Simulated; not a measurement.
```yaml
crystal:
  lattice:
    - [15.00000, 0.00000, 0.00000]
    - [0.00000, 14.50000, 0.00000]
    - [0.00000, 0.00000, 3.75572]
  atoms:
    - { symbol: Li, position: [0.62533, 0.50000, 0.00000] }
    - { symbol: F, position: [0.56607, 0.61839, 0.00000] }
    - { symbol: Li, position: [0.43733, 0.61229, 0.00000] }
    - { symbol: F, position: [0.36786, 0.50000, 0.00000] }
    - { symbol: Li, position: [0.43733, 0.38771, 0.00000] }
    - { symbol: F, position: [0.56607, 0.38161, 0.00000] }
    - { symbol: F, position: [0.63214, 0.50000, 0.50000] }
    - { symbol: Li, position: [0.56267, 0.61229, 0.50000] }
    - { symbol: F, position: [0.43393, 0.61839, 0.50000] }
    - { symbol: Li, position: [0.37467, 0.50000, 0.50000] }
    - { symbol: F, position: [0.43393, 0.38161, 0.50000] }
    - { symbol: Li, position: [0.56267, 0.38771, 0.50000] }
```

All values below come from PBE (plane waves to 420 eV, PAW). Mesh 1×1×8. No spin polarisation. It repeats along c; a and b span vacuum. A hypothetical model. Only distortions within the start's symmetry and period were free.

Tabulate the two highest filled and two lowest empty levels along the axis, from the valence top.


```
k (2π/c)  v2 (eV)  v1 (eV)  c1 (eV)  c2 (eV)
--------  -------  -------  -------  -------
0.000       -0.25    -0.01        –        –
0.042       -0.25    -0.01        –        –
0.083       -0.26    -0.04        –        –
0.125       -0.21    -0.08        –        –
0.167       -0.16    -0.13        –        –
0.208       -0.11    -0.11        –        –
0.250       -0.07    -0.07        –        –
0.292       -0.03    -0.03        –        –
0.333       -0.01    -0.01        –        –
0.375        0.00     0.00        –        –
0.417       -0.01    -0.01        –        –
0.458       -0.03    -0.03        –        –
0.500       -0.07    -0.07        –        –
```
A dash stands for levels within 1 eV of the vacuum level or above it.
